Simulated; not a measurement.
Some atoms of an NVE trajectory of composition Si15As, cell Si60As4, held well above this temperature first [in the run: it was liquid; mean temperature 2207 K (target 2340 K); density 2.47 g/cm³; mean pressure -0.7 GPa against a target of 0]; time step 1.5 fs, velocity Verlet. Method: PBE (plane waves, PAW). On the run's last frame a denser k-mesh moved the forces by 0.085 eV/Å rms, the static pressure by -0.02 GPa and the free energy by -0.5 meV/atom, which is about how far such values are converged.

```
atom  mass (u)                   x y z (Å)                      v (Å/fs)                F (eV/Å)
----  --------  --------------------------  ----------------------------  ----------------------
Si3     28.085  -0.29630 -3.52545 -1.41975  -0.000004 0.011909 -0.011156  -0.7417 -0.3341 2.2218
Si14    28.085    9.94162 4.34718 -5.23783  0.007898 -0.013949 -0.001329   0.7324 0.6307 -0.1866
Si18    28.085     0.35332 1.31232 6.56651  -0.010766 0.017817 -0.009714   -0.8227 0.2010 0.9559
Si32    28.085    9.79622 0.73603 -2.31940  0.020998 -0.004220 -0.011504   -0.2754 0.5494 0.1459
Si50    28.085    -2.09487 8.97620 7.43788  -0.004543 0.008136 -0.009424   -1.0233 0.4964 0.0107
Si60    28.085     1.71386 2.51478 3.57798    0.006708 0.005271 0.001478   -0.3922 0.6010 0.9633
```

**Question.** Give their positions one step later.

**Answer.** x' = x + vΔt + FΔt²/(2m), with 1 eV/(Å·u) = 0.0096485 Å/fs².
```
atom                x' y' z' (Å)
----  --------------------------
Si3   -0.29659 -3.50772 -1.43563
Si14    9.95375 4.32650 -5.23990
Si18     0.33685 1.33912 6.55231
Si32    9.82761 0.72991 -2.33660
Si50    -2.10208 8.98859 7.42375
Si60     1.72377 2.52292 3.58057
```
